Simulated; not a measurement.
CsPbBr3, response to strain

Take CsPbBr3 in the cubic perovskite structure (space group Pm-3m, No. 221; a = 5.7702 Å) as the base. Axes: x, y, z lie along the cube axes.

Strains are applied to the cell and any free atomic positions relax.

The values are results of LDA, spin-orbit coupling left out, not measurements.

```tsv
uniaxial strain ε_zz (%)	band gap (eV)
-3	0.92
-2.4	?
-1.8	1.03
-1.2	1.07
-0.6	1.12
0	1.17
```

Task: Fit E_g = E₀ + Dε (ε in %) to the rows shown and predict the withheld row.

Result: Least squares on the printed values gives E₀ = 1.17 eV, D = 82.4 meV per % of strain (largest residual 0.01 eV); this predicts 0.97 eV, and the run gives 0.97 eV, in agreement.

Spin-orbit coupling, missing from the scalar runs, can matter with Pb. Whether these cells are dynamically stable was not tested. Many cubic perovskites are stable only at high temperature; tilts and polar distortions were not tested. This is not the structure that CsPbBr3 has at room temperature and ambient pressure.
